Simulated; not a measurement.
A structure of SnS2 on HfS2 (HfS2 octahedral (1T); SnS2 octahedral (1T); layers strained to one cell) off equilibrium:

```
CELL_PARAMETERS angstrom
      3.61773     0.00000     0.00000
     -1.80887     3.13305     0.00000
      0.00000     0.00000    26.96000
ATOMIC_POSITIONS crystal
  S  0.66667 0.33333 0.33383
  Hf 0.00000 0.00000 0.38761
  S  0.33333 0.66667 0.44139
  S  0.33333 0.66667 0.55638
  Sn 0.66667 0.33333 0.61128
  S  0.00000 0.00000 0.66617
```

All values below come from PBE+D3(BJ) (plane waves to 420 eV, PAW). No spin–orbit coupling. Its k-point mesh 9×9×1, Fermi–Dirac width 0.01 eV. A dipole correction is on.

### Question
What forces act on the atoms (eV/Å, in the order given)?

### Answer
```tsv
atom	Fx	Fy	Fz
S1	0.000	0.000	-0.050
Hf2	0.000	0.000	0.000
S3	0.000	0.000	-0.248
S4	0.000	0.000	0.000
Sn5	0.000	0.000	0.051
S6	0.000	0.000	0.246
```
